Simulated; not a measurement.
**ZnSiP2: strain along the normal**

ZnSiP2 (chalcopyrite, I-42d, 19.341 Å³/atom and stress up to 0.01 GPa in the relaxed cell, c along z) under an equal strain ε in the (001) plane with the normal axis free, as in a coherent film. PBE in a plane-wave DFT program (PAW, default set), 420 eV, 9×9×9 Γ-centred mesh, Fermi-Dirac smearing 0.05 eV; ions are relaxed, or left where forces stay under 0.02 eV/Å, within the symmetry of each cell.

Here s stands for strain and y for normal strain.

```
strain (%)  normal strain (%)
----------  -----------------
-1.50                    1.36
-0.75                    0.69
0.00                     0.00
0.75                    -0.70
1.50                    -1.39
3.00                        ?
```

The 5 complete rows are fitted with a straight line, y against s. Means: s 0, y -0.008. About the means, the sum of products is -5.1675 and the sum of squares of s is 5.6250; the slope is their ratio. Least squares gives y = -0.008 - 0.9187·s. Residuals (row less fit): -0.010, 0.009, 0.008, -0.003, -0.004; standard error 0.009 (degrees of freedom: 3). The slope, -0.919 ± 0.004, is the elastic response of the normal axis, −2C13/C33.

Question: What does the fit predict for y at s = 3.00, and how far is the calculated value from it?

Answer: y = -0.008 - 0.9187 × 3.00 = -2.764%. The calculation gives -2.83%, 0.066% below the prediction (1.6 % of the range of y in the table). The row lies outside the fitted rows, so this is an extrapolation. From the scatter of the fitted rows alone, a prediction at this place has a standard error of 0.016%, so the miss is 4.1 times that.

A polynomial of degree 2 through the 8 other runs of the series gives -2.82 there, so most of the miss is curvature that the fit leaves out. Rows are the converged runs of the series near zero and its far end; series whose fitted rows scatter by over a few per cent of the range, as at a crossing or softening among them, aren't shown in this form, nor equations of state whose B0' disagrees with the runs' pressures. Most that stay on the fit to the last digits aren't either.
